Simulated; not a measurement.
```xyz
64
Lattice="0.0002 -0.0008 10.8042 10.7974 0.0002 0.0002 0.0002 10.8042 -0.0008" Properties=species:S:1:pos:R:3 pbc="T T T"
Si     9.4470     4.1131     3.9828
Si     1.2554     6.7860     3.9925
Si     1.3136     4.0196     6.7452
Si     4.0738     4.0191     4.0579
Si     6.8086     6.7505     3.9893
Si     9.2761     9.5842     4.1817
Si     1.3515     1.3564     4.0439
Si     6.7489     4.0449     6.7584
Si     9.4492     6.7533     6.7568
Si     1.3517     9.4456     6.7581
Si     9.4411     4.0888     9.4913
Si     1.2837     6.7509     9.5227
Si     1.2836     4.1210     1.3492
Si     4.0571     9.4501     4.0476
Si     6.9451     1.1475     4.2401
Si     4.0819     6.7788     6.7521
Si     6.9453     9.6419     6.5492
Si     9.2662     1.1528     6.5553
Si     4.0527     4.0535     9.4560
Si     6.8144     6.7931     9.4857
Si     9.4472     9.3845     9.5148
Si     1.3136     1.3427     9.4221
Si     6.8143     4.0839     1.3914
C      9.4450     6.7799     1.3774
Si     1.2554     9.3950     1.3835
Si     4.0536     1.3519     6.7544
Si     4.0740     9.4596     9.4208
Si     6.7489     1.3559     9.4474
Si     4.0465     6.7517     1.3492
Si     6.8086     9.3918     1.3480
Si     9.4490     1.3550     1.3516
Si     4.0817     1.3504     1.3770
Si     8.0990     2.6394     2.7697
Si    -0.1965     5.6048     2.5121
Si    -0.0657     2.6683     5.3609
Si     2.6748     2.7332     2.6944
Si     5.3971     5.3959     2.7084
Si     8.2700     7.9724     2.5699
Si    -0.0600     0.0018     2.7630
Si     5.4650     2.6313     5.4031
Si     8.0969     5.3974     5.4009
Si    -0.0599     8.1647     5.4035
Si     8.1051     2.6629     8.0654
Si    -0.0001     5.3956     8.1091
Si    -0.0003     2.7073    -0.0061
Si     2.6916     8.1064     2.7039
Si     5.4932    -0.0337     2.7598
Si     2.6669     5.4019     5.3752
Si     5.4934     8.1615     5.3680
C      8.1009    -0.0274     5.3751
Si     2.6961     2.6980     8.1005
Si     5.4351     5.4088     8.1344
Si     8.0992     8.1714     8.0411
Si    -0.0657    -0.0416     8.0708
Si     5.4350     2.7327     0.0070
Si     8.2798     5.5996     0.1971
Si    -0.1965     7.9146     0.2023
Si     2.7021     0.0006     5.4031
Si     2.6749     8.0961     8.1349
Si     5.4650     0.0006     8.0338
Si     2.6949     5.4003    -0.0022
Si     5.3971     8.1109    -0.0066
Si     8.0968    -0.0009    -0.0043
Si     2.6667    -0.0265     0.0002
```

The mixing enthalpy is taken against the end members in the diamond type, relaxed in the same cell and mesh.

Computed with PBE (plane waves to 420 eV, PAW). Scalar-relativistic, without spin–orbit coupling; PBE gaps are too small against experiment. Its k-point mesh 2×2×2, Fermi–Dirac width 0.01 eV.

Question: Give the composition and order of this alloy cell, and its volume, bond lengths, mixing enthalpy and gap.

Answer: A 64-atom cell of (Si,C) started in the diamond structure, site fractions Si 0.969, C 0.031, short-range order -0.03 in the first shell of the mixed sites (0 is random, a negative value favours unlike neighbours), space group C2/m at the end, an ordered arrangement that its symmetry holds.
| Item | Value |
|---|---|
| volume per atom | 19.69 Å³ |
| Si–Si bonds | 2.363 Å on average, from 2.336 to 2.492 (120) |
| C–Si bonds | 2.023 Å on average, from 2.001 to 2.056 (8) |
| mixing enthalpy per site of the mixed sublattice | 43 meV |
| departure of the mean lattice parameter from Vegard's line | -0.2 % |
| PBE gap over the mesh and listed points off it | 0.40 eV |
